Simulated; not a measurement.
For Zr2Si (I4/mcm, No. 140; start mp-1278), LDA (PAW) gives:

| Quantity | Value |
|---|---|
| lattice parameter a | 6.496 Å |
| lattice parameter c | 5.242 Å |

Q: What does PBE (PAW) give for the same quantities?

A: 
- lattice constant a: 6.624 Å (grows by 2.0 %)
- lattice parameter c: 5.314 Å (increases by 1.4 %)

Changes are worked out from the printed values.

Unless a cell is named, each level is at its own relaxed cell (LDA 18.43, PBE 19.43 Å³/atom).

Caveats: the relaxation could not lower the start's symmetry, so the cell can be a saddle point above a distorted one (LDA, PBE). The program's density-functional and Hartree–Fock values are scalar-relativistic unless marked +SOC, with PAW data made under PBE.

A start named mp-… is a Materials Project structure, which can be a computed phase never made.
